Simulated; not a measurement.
Consider an 8-atom supercell of Ge in the diamond structure (space group Fd-3m, No. 227) at its relaxed geometry.

```yaml
crystal:
  lattice:
    - [-5.76168, 0.00000, 0.00000]
    - [0.00000, 0.00000, 5.76168]
    - [0.00000, 5.76168, 0.00000]
  atoms:
    - { symbol: Ge, position: [0.50000, 0.50000, 0.50000] }
    - { symbol: Ge, position: [0.00000, 0.50000, 0.00000] }
    - { symbol: Ge, position: [0.00000, 0.00000, 0.50000] }
    - { symbol: Ge, position: [0.50000, 0.00000, 0.00000] }
    - { symbol: Ge, position: [0.25000, 0.75000, 0.75000] }
    - { symbol: Ge, position: [0.75000, 0.75000, 0.25000] }
    - { symbol: Ge, position: [0.75000, 0.25000, 0.75000] }
    - { symbol: Ge, position: [0.25000, 0.25000, 0.25000] }
```

All numbers come from PBE (plane waves to 420 eV, PAW, spin-orbit coupling left out).

One neutral defect a cell, atoms relaxed at fixed cell.

One change was made to it. Results:

The pressure goes from zero to 4.1 GPa; the largest displacement of a host atom from its site in the perfect cell comes out as 0.06 Å.

Q: Name the change that was made.
(A) Li interstitial (started 2.49 Å from the nearest host atom)
(B) Ge interstitial (started 2.35 Å from the nearest host atom), symmetric start
(C) Ge vacancy
(D) Ni on a Ge site

A: A, Li interstitial (started 2.49 Å from the nearest host atom). For comparison, the pressure in the other runs: Ge vacancy gives -0.8 GPa; Ni on a Ge site gives -3.0 GPa; Ge interstitial (started 2.35 Å from the nearest host atom), symmetric start gives 9.9 GPa.

Other magnetic orders, which the real material may have, were not ruled out. The cell is small, so the values are those of an ordered compound at a high defect concentration; dilute-limit values will differ. Defects with a symmetric start kept the site's symmetry and may sit on a saddle; the others started slightly shaken. Seeded moments were not kept for Ni on a Ge site. Spin-polarised in the final run: Ni on a Ge site; the other runs are not.

The program is a first-principles code.
